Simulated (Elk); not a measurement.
Elk run on KCd3 (Fm-3m, 4 atoms in the cell): self-consistent single point.

Method of the run: PBEsol, all-electron FP-LAPW, Elk's shipped species files, default APW+lo basis run with Elk 10.2.4.

```xyz
4
Lattice="0.0000 3.9107 3.9107 3.9107 0.0000 3.9107 3.9107 3.9107 0.0000" Properties=species:S:1:pos:R:3 pbc="T T T"
K      0.0000     0.0000     0.0000
Cd     1.9554     1.9554     1.9554
Cd     5.8661     5.8661     5.8661
Cd     3.9107     3.9107     3.9107
```

Reference input (self-consistent single point, DFT, PBEsol, all-electron FP-LAPW, Elk's shipped species files, default APW+lo basis): xctype = 22; rgkmax = 7; stype = 0; swidth = 0.00367493 Ha; ngridk = 4 4 4. This run's input differs from it in these lines:

```diff
@@ -13,3 +13,3 @@
 swidth
-  0.00367493
+  0.000918733
```

Log, with long lists cut:

```
│ Self-consistent loop started │
│ Loop number : 1 │
 total energy                :     -17378.1206552
│ Loop number : 2 │
 total energy                :     -17378.4251004
RMS change in Kohn-Sham potential (target) :   0.1886042510     (  0.1000000000E-05)
Absolute change in total energy (target)   :   0.3044452323     (  0.1000000000E-03)
│ Loop number : 3 │
 total energy                :     -17378.4905054
RMS change in Kohn-Sham potential (target) :   0.1835678992     (  0.1000000000E-05)
Absolute change in total energy (target)   :   0.1415163308     (  0.1000000000E-03)
│ Loop number : 4 │
   [... lines left out ...]
Absolute change in total energy (target)   :   0.5254903699E-03 (  0.1000000000E-03)
│ Loop number : 14 │
 total energy                :     -17381.7385520
RMS change in Kohn-Sham potential (target) :   0.4050942549E-06 (  0.1000000000E-05)
Absolute change in total energy (target)   :   0.1521786617E-03 (  0.1000000000E-03)
│ Loop number : 15 │
 total energy                :     -17381.7385702
RMS change in Kohn-Sham potential (target) :   0.4936964893E-07 (  0.1000000000E-05)
Absolute change in total energy (target)   :   0.5624987898E-04 (  0.1000000000E-03)
Convergence targets achieved

│ Loop number : 16 │

Energies :
 Fermi                       :     0.121397594190
 total energy                :     -17381.7385701

Density of states at Fermi energy :    225.2432574
 (states/Hartree/unit cell)

Estimated indirect band gap :   0.4405538883E-02
 from k-point      5 to k-point      4
Estimated direct band gap   :   0.1523217497E-01
 at k-point      5

Charges :
 core                        :    100.0000000
 valence                     :    63.00000000
 interstitial                :    5.799571107
 muffin-tins (core leakage)
  species :    1 (K)
   atom    1                 :    17.61582323     (  0.1158815763E-06)
  species :    2 (Cd)
   atom    1                 :    46.53801168     (  0.2462879674E-03)
   atom    2                 :    46.53801168     (  0.2462879674E-03)
   atom    3                 :    46.50858230     (  0.2448852849E-03)
 total in muffin-tins        :    157.2004289
 total calculated charge     :    163.0033250
 total charge                :    163.0000000
 error                       :   0.3324965173E-02

│ Self-consistent loop stopped │
```

The run converged in 16 iterations. The count includes the last loop, which Elk runs after its targets are met. Against the reference run the total energy (without the smearing's entropy term) falls by 1.8 meV/atom. The 4 × 4 × 4 mesh is coarse for a metal, so this shift holds for this mesh only. The density of states at the Fermi energy is no converged value either: it is 103 states/Hartree per cell in the reference run and 225 here.

The starting cell comes from a database of computed structures (which also holds hypothetical and non-ambient phases and stackings), without a prior relaxation at this level. Values depend on the basis (sphere radii, cutoffs, local orbitals), which need not be converged. The log's line on a gap gives a spacing of levels on this mesh, which the program prints for metals too.
